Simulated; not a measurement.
```xyz
20
Lattice="2.5635 -4.4401 0.0000 2.5610 1.4786 4.6300 -5.1329 -2.9635 4.6381" Properties=species:S:1:pos:R:3 pbc="T T T"
Ga    -0.0302    -0.0117     2.0306
Sc     0.0182    -2.9516     6.6080
Ga    -2.6006    -1.4981     7.2650
Ga     0.0174    -2.9446     2.6250
Ga     0.0198     0.0171     4.9184
Sc    -2.5912    -4.4582     4.9791
Ga    -2.5406    -1.4634     4.3221
Ga     2.5360    -1.4906     4.3240
O      0.9917    -4.4286     3.4605
O     -1.6116    -2.9823     8.1073
O     -1.0266    -1.4373     5.7188
O      1.5182    -3.0019     1.2311
O     -1.7526    -5.8548     3.4786
O      0.7649    -1.3311     3.4745
O     -0.7736    -1.6236     1.1595
O     -0.7502    -4.6339     5.7935
O     -1.7498    -3.0621     3.4798
O      3.3340    -3.0763     3.4885
O      1.8352    -2.8189     5.7179
O     -3.3803    -2.7962     5.8683
```

Values marked by level come from PBE (plane waves to 420 eV, PAW); HSE06 (plane waves to 420 eV, PAW). Geometries and values that name no level are of the first. Spin–orbit coupling is left out; PBE gaps are too small against experiment. Its k-point mesh 5×4×3, Fermi–Dirac width 0.01 eV. HSE06 ran on meshes of its own (3×3×2); its edges and gaps are taken over the mesh and over extra points off it, mostly where PBE has its edges.

Give the composition and order of this alloy cell, and its volume, bond lengths and gap.

A 20-atom cell of (Ga,Sc)2O3 started in the corundum structure, site fractions Ga 0.750, Sc 0.250, short-range order 0.00 in the first shell of the mixed sites (0 is random, a negative value favours unlike neighbours), space group P2 at the end.
| Item | Result |
|---|---|
| volume per atom | 10.55 Å³ |
| Ga–O bonds | 2.043 Å on average, from 1.942 to 2.207 (36) |
| O–Sc bonds | 2.117 Å on average, from 2.021 to 2.215 (12) |
| PBE gap over the mesh and listed points off it | 2.99 eV |
| HSE06 gap (3×3×2 mesh) | 4.68 eV |
